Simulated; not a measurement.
Model: Si(100) 2x1 dimer surface, one row of 4 dimers, 5 layers, bottom layer H-capped and fixed, every top atom capped by H; cell 7.7 x 15.3 Å; two neighbouring H replaced by NH2; about 5 Å thick over the host's atoms, 24 atoms held; the lower dihydride is canted and the layers over it are shifted sideways by a few tenths of an Å, alike in all states. The numbers are results of PBE-D3(BJ) (plane waves to 420 eV, PAW), not measurements. k mesh 2 x 1 x 1. The slab states were run without spin polarisation. A thicker slab, a larger cell or a denser mesh can move such energies by a tenth of an eV or more. Energies are static: no zero-point or thermal part. Each state was relaxed from one prepared geometry.

End state of this step: SiH2Cl2 exchanges its H ligand with the surface N-H group. Atoms near the product:

```csv
atom,x (Å),y (Å),z (Å)
Si(1),9.353,4.476,7.606
H(30),8.815,4.452,9.008
H(31),4.631,4.458,9.005
N(62),4.875,8.334,9.201
H(63),7.090,5.391,10.358
H(64),5.901,8.262,9.174
N(65),8.349,8.338,9.139
H(66),8.510,7.565,9.787
Si(a0),4.142,8.289,10.730
Cl(a1),3.128,6.511,11.080
Cl(a2),5.612,8.485,12.158
H(a3),3.129,9.353,10.924
H(a4),6.722,5.810,10.863
```

### Question
What energy does it take to move H2 into the gas, one a cell, with the surface relaxed behind it, and what are its closest contacts before it leaves?

### Answer
0.09 eV. Its closest contacts to the rest of the cell: H(63)...H(30) 2.38 Å, H(63)...H(66) 2.66 Å, H(a4)...H(66) 2.73 Å.
